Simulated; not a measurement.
Input for wurtzite GaN (0 0 1) on 4H silicon carbide (0 0 1) (a hypothetical periodic stack without vacuum; film strained to the substrate, started from cuts of the bulks and a machine-learned relaxation). It has two different interfaces, C on N and Ga on Si, where the outermost C and Si atoms of the carbide keep only two neighbours each. This stack is metallic at this level, with no gap by band count, which says nothing of GaN on SiC with fully bonded interfaces:

Input:
```yaml
crystal:
  lattice:
    - [3.0940882, 0.0, 0.010243036]
    - [1.5470439, 2.6795589, -0.028525448]
    - [1.670838504, 0.870867029, 37.129738538]
  atoms:
    - { symbol: Si, position: [0.991768558, 0.91655241, 0.10006587] }
    - { symbol: Si, position: [0.940703148, 0.881955399, 0.236178059] }
    - { symbol: Si, position: [0.29669497, 0.236573835, 0.168006226] }
    - { symbol: Si, position: [0.688490557, 0.574019835, 0.034151214] }
    - { symbol: C, position: [0.971402889, 0.906535139, 0.150582059] }
    - { symbol: C, position: [0.92250782, 0.864719624, 0.287174391] }
    - { symbol: C, position: [0.281869707, 0.218781541, 0.219056618] }
    - { symbol: C, position: [0.666384386, 0.585778417, 0.083323989] }
    - { symbol: Si, position: [0.879762953, 0.848622459, 0.372599928] }
    - { symbol: Si, position: [0.777499021, 0.866408755, 0.508118873] }
    - { symbol: Si, position: [0.165355183, 0.185075507, 0.44071983] }
    - { symbol: Si, position: [0.580859112, 0.528223051, 0.304435012] }
    - { symbol: C, position: [0.842576381, 0.852338734, 0.423686116] }
    - { symbol: C, position: [0.711685882, 0.888008258, 0.557917212] }
    - { symbol: C, position: [0.120392053, 0.199771047, 0.492238056] }
    - { symbol: C, position: [0.555559156, 0.517506352, 0.355496384] }
    - { symbol: Ga, position: [0.898826578, 0.446888173, 0.606292664] }
    - { symbol: Ga, position: [0.478396678, 0.166952804, 0.679249119] }
    - { symbol: N, position: [0.824508058, 0.500597548, 0.657931553] }
    - { symbol: N, position: [0.568346408, 0.128732566, 0.588988106] }
    - { symbol: Ga, position: [0.758175105, 0.505625755, 0.75192233] }
    - { symbol: Ga, position: [0.383133588, 0.16743635, 0.824217799] }
    - { symbol: N, position: [0.726764854, 0.503208676, 0.804629384] }
    - { symbol: N, position: [0.4363226, 0.174084321, 0.731629543] }
    - { symbol: Ga, position: [0.680644018, 0.491583914, 0.896949347] }
    - { symbol: Ga, position: [0.315933904, 0.155667785, 0.973110974] }
    - { symbol: N, position: [0.659155839, 0.489127335, 0.950222246] }
    - { symbol: N, position: [0.35727534, 0.161215135, 0.8771234] }
basis:
  ecutwfc: 420
  ecutrho_ratio: 4
  xc_grid: 2
kpoints:
  mp_grid: { grid: [9, 9, 1] }
hamiltonian:
  xc: pbe
  dispersion: none
  pseudopotentials: { kind: paw }
scf:
  n_extra_bands: 28
  occupations: { method: fermi_dirac, width: 0.05 }
output:
  forces: true
  stress: true
  eigenstates:
    kpoints:
      - [0, 0, 0]
      - [0.5, 0, 0]
      - [0, 0.5, 0]
      - [0.5, 0.5, 0]
    e_range: [-3.5, 3.5]
    localisation: true
relax:
  f_tol: 0.04
  max_steps: 70
  cell: { fix: [a, b, gamma], stress_tol: 0.3 }
```

Calculation: PBE (plane waves to 420 eV, PAW). Spin–orbit coupling is left out; the runs are not spin-polarised. Its k-point mesh 9×9×1, Fermi–Dirac width 0.05 eV.

Problem. What does the end of the output print (band table and long remarks left out, numbers rounded to eight decimals)?

Solution. 
```
SCF converged after 6 iterations
Free energy (F): -32099.365057 eV
Harris-Foulkes:  -32099.365057 eV  (|F-HF|=2.24e-9)
Internal energy: -32099.340110 eV  (E = F + TS)
E sigma→0 (E₀):  -32099.352583 eV
Entropy (-TS):   -0.024948 eV (-0.891 meV/atom)
Fermi energy:    10.662048 eV
--- Per-component energies (eV) ---
  E_band       = 92.644896
  E_kinetic    = 2556.535196
  E_local      = -86713.660945  (includes V_loc(G=0)·N_el)
  E_nonlocal   = 3257.461079
  E_hartree    = 42675.939130
  E_xc         = -1612.346971
  E_vxc        = -1673.427456  (∫ρ·V_xc dr)
  E_paw        = -17611.510549  (= ΣΔE_a)
  E_vpaw       = -2686.128961  (= ΣTr[D̂ρ^β])
  E_aug_tail   = 0.000076  (compensation charges beyond the density's cutoff)
  E_ewald      = 25348.242873
  E_smearing   = -0.024948  (= −TS)
  E_closure    = 0.000000  (closes the sum)
  Σ components = -32099.365057   (vs F -32099.365057, Δ=0.00e0)
--- Forces (eV/Å), atoms counted from 1 ---
  atom   1  Si     0.00002841    -0.00068855    -0.00316319
  atom   2  Si     0.00025472    -0.00096650    -0.00283265
  atom   3  Si    -0.00009148    -0.00037438     0.00308669
  atom   4  Si    -0.00003835    -0.00014130     0.00762369
  atom   5  C      0.00010191    -0.00010455     0.00084393
  atom   6  C     -0.00019522    -0.00039269     0.00384379
  atom   7  C     -0.00048337    -0.00091436    -0.00017958
  atom   8  C     -0.00035667     0.00015491     0.00090519
  atom   9  Si     0.00004559    -0.00165614    -0.00117081
  atom  10  Si     0.00005644     0.00048585     0.00385209
  atom  11  Si    -0.00003037    -0.00221380    -0.00037206
  atom  12  Si     0.00029354    -0.00101675    -0.00313429
  atom  13  C      0.00012717    -0.00096861    -0.00170579
  atom  14  C      0.00014520    -0.00152331     0.01860208
  atom  15  C     -0.00004765    -0.00178507    -0.00187697
  atom  16  C      0.00026229    -0.00052181     0.00188158
  atom  17  Ga     0.00055336    -0.00085026     0.00713982
  atom  18  Ga     0.00065979     0.00087036     0.00269781
  atom  19  N      0.00007454     0.00084090    -0.00619701
  atom  20  N     -0.00109882     0.00064016    -0.01575792
  atom  21  Ga     0.00103308     0.00055134    -0.01218376
  atom  22  Ga     0.00207344    -0.00068247    -0.02981949
  atom  23  N     -0.00199062     0.00361658     0.02437277
  atom  24  N     -0.00085512     0.00302286    -0.00217304
  atom  25  Ga     0.00112698    -0.00092556    -0.01867879
  atom  26  Ga    -0.00009377    -0.00076912     0.01041233
  atom  27  N     -0.00046538     0.00239526    -0.01425426
  atom  28  N     -0.00109225     0.00392143     0.02821531
  max |Σ_I F_I| component: 2.25e-5 eV/Å
--- Stress (GPa, compression-positive) ---
        5.833712       0.008387       0.197781
        0.008387       5.800028      -0.375711
        0.197781      -0.375710       0.183220
  P = ⅓ Tr σ = 3.9390 GPa (39.390 kbar)
--- Relaxed structure (13 steps of the walk, 12 accepted, 1 SCFs on fresh bases) ---
  F+E_penalty+E_count = -32099.36505724 eV   max|allowed force component| = 2.982e-2 eV/Å   (the final SCF, on the basis selected at the relaxed cell)
  cell:  # Å, volume = 313.4195 Å³
    - [3.09349095, 0.00137509, 0.06163243]
    - [1.54762903, 2.67821171, -0.07887235]
    - [2.28506342, -0.17335372, 37.89203631]
  atoms:
    - { symbol: Si, position: [1.22928780, 0.73401537, 0.10033872] }
    - { symbol: Si, position: [1.05212679, 0.82311605, 0.23437908] }
    - { symbol: Si, position: [0.47392569, 0.11201220, 0.16740990] }
    - { symbol: Si, position: [0.98200875, 0.35866669, 0.03392038] }
    - { symbol: C, position: [1.16262351, 0.76767110, 0.15064768] }
    - { symbol: C, position: [0.98574229, 0.85639240, 0.28459880] }
    - { symbol: C, position: [0.40723080, 0.14563098, 0.21779973] }
    - { symbol: C, position: [0.91726888, 0.38999349, 0.08415637] }
    - { symbol: Si, position: [0.87544038, 0.91139686, 0.36832501] }
    - { symbol: Si, position: [0.69894480, 0.99881524, 0.50256286] }
    - { symbol: Si, position: [0.12060737, 0.28858664, 0.43531937] }
    - { symbol: Si, position: [0.63038405, 0.53400081, 0.30136700] }
    - { symbol: C, position: [0.80924986, 0.94435891, 0.41855470] }
    - { symbol: C, position: [0.63437563, 1.03058803, 0.55107990] }
    - { symbol: C, position: [0.05415280, 0.32139826, 0.48585193] }
    - { symbol: C, position: [0.56384599, 0.56726089, 0.35174622] }
    - { symbol: Ga, position: [0.88174427, 0.40511756, 0.61471392] }
    - { symbol: Ga, position: [0.44886798, 0.11832386, 0.68700399] }
    - { symbol: N, position: [0.80715783, 0.43938330, 0.66790900] }
    - { symbol: N, position: [0.59164479, 0.05179136, 0.58416050] }
    - { symbol: Ga, position: [0.68915505, 0.49752691, 0.75772613] }
    - { symbol: Ga, position: [0.26235628, 0.21088423, 0.82833441] }
    - { symbol: N, position: [0.62037648, 0.53200141, 0.80951737] }
    - { symbol: N, position: [0.38049065, 0.15197956, 0.73889080] }
    - { symbol: Ga, position: [0.50191135, 0.59160822, 0.89893210] }
    - { symbol: Ga, position: [0.07417566, 0.30629391, 0.96994355] }
    - { symbol: N, position: [0.43262985, 0.62721248, 0.95070816] }
    - { symbol: N, position: [0.19326916, 0.24596400, 0.88011874] }
```

Cost: around 40 core-minutes (rough).
